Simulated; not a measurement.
Cell and atoms of molten selenium (Se72): The frame is taken from the liquid, at a set temperature of 800 K (mean kinetic temperature of the stretch 799 K), run with the CHGNet potential and a short-range wall. The volume is set by the preparation, not predicted. It is a model cell: composition and starting density were chosen by hand, and all elements were melted together. Levels lie close to the Fermi energy in this frame, and no moments were tried. The stretch lasted under a few ps.

```
CELL_PARAMETERS angstrom
     13.04931     0.00000     0.00000
      0.00000    13.04931     0.00000
      0.00000     0.00000    13.04931
ATOMIC_POSITIONS crystal
  Se 0.59495 0.60811 0.78338
  Se 0.83751 0.09949 0.72485
  Se 0.50849 0.62858 0.25067
  Se 0.12385 0.68022 0.73070
  Se 0.92120 0.12087 0.19628
  Se 0.92329 0.64780 0.25161
  Se 0.71066 0.06678 0.19351
  Se 0.66723 0.07437 0.79252
  Se 0.46107 0.26320 0.84174
  Se 0.28641 0.60525 0.77030
  Se 0.69580 0.45183 0.17209
  Se 0.21681 0.45339 0.35346
  Se 0.82333 0.67956 0.39819
  Se 0.80590 0.26519 0.55262
  Se 0.44884 0.08703 0.47055
  Se 0.38380 0.90969 0.74255
  Se 0.10077 0.29651 0.49648
  Se 0.30576 0.06949 0.29595
  Se 0.09579 0.56504 0.42249
  Se 0.06646 0.92405 0.80746
  Se 0.66220 0.96705 0.94032
  Se 0.88415 0.85849 0.52960
  Se 0.90894 0.27260 0.83536
  Se 0.44319 0.88110 0.56347
  Se 0.52882 0.03389 0.12510
  Se 0.17127 0.55983 0.15900
  Se 0.34825 0.71778 0.89380
  Se 0.71949 0.54391 0.89735
  Se 0.52275 0.35139 0.05566
  Se 0.26942 0.95692 0.15828
  Se 0.96524 0.58127 0.59656
  Se 0.00763 0.22184 0.61502
  Se 0.29968 0.66133 0.06241
  Se 0.59401 0.30192 0.22924
  Se 0.93940 0.78931 0.87077
  Se 0.85112 0.35324 0.97451
  Se 0.01928 0.72235 0.00329
  Se 0.98683 0.46639 0.29632
  Se 0.24286 0.07524 0.92239
  Se 0.29509 0.35000 0.81419
  Se 0.14211 0.42892 0.04761
  Se 0.64170 0.78868 0.90611
  Se 0.85970 0.49907 0.43391
  Se 0.38889 0.55707 0.38382
  Se 0.81287 0.25426 0.38626
  Se 0.29367 0.70832 0.47575
  Se 0.57667 0.55016 0.41959
  Se 0.19815 0.80172 0.61325
  Se 0.18665 0.23469 0.64359
  Se 0.49200 0.87050 0.15081
  Se 0.61340 0.92748 0.27081
  Se 0.50717 0.24954 0.58799
  Se 0.09111 0.45503 0.81612
  Se 0.98136 0.98084 0.09457
  Se 0.39840 0.39026 0.18185
  Se 0.59099 0.54192 0.07209
  Se 0.91636 0.01715 0.93204
  Se 0.98727 0.50589 0.95521
  Se 0.16321 0.96002 0.54488
  Se 0.16942 0.89657 0.94494
  Se 0.40617 0.02691 0.92434
  Se 0.56407 0.42835 0.62879
  Se 0.56683 0.02100 0.59997
  Se 0.69574 0.86000 0.50367
  Se 0.30425 0.78063 0.31191
  Se 0.14114 0.06343 0.25562
  Se 0.39049 0.37650 0.60088
  Se 0.12610 0.90127 0.37977
  Se 0.73045 0.75574 0.75102
  Se 0.95380 0.42300 0.66357
  Se 0.32901 0.32198 0.98841
  Se 0.81107 0.96798 0.41289
```

Level of theory: PBE-D3(BJ), scalar-relativistic without spin-orbit coupling, PAW (unnamed code default set, large-core Se) (plane waves to 420 eV). Sampling: one k-point at (1/4, 1/4, 1/4); Fermi-Dirac width 0.1 eV; no spin polarisation. One k-point is coarse where levels lie close to the Fermi energy, as here: forces can move by some tenths of an eV/Å on a denser mesh.

Q: What static pressure (without the ions' kinetic part) does the frame have on this sampling and cutoff?

A: 2.04 GPa

Q: Which atoms bear the largest forces, and how large is the r.m.s. force component?

A: Se32 (4.34 eV/Å along [-0.72, -0.53, 0.45]), Se25 (3.86 eV/Å along [-0.24, 0.91, -0.35]), Se17 (3.64 eV/Å along [0.43, 0.37, -0.82]), Se50 (3.26 eV/Å along [-0.45, -0.89, -0.13]), Se18 (2.98 eV/Å along [0.97, 0.20, 0.13]), Se66 (2.70 eV/Å along [-0.98, 0.13, -0.17]), Se11 (2.52 eV/Å along [0.75, -0.11, 0.66]), Se29 (2.23 eV/Å along [-0.59, -0.81, -0.04]). The r.m.s. component is 0.85 eV/Å.
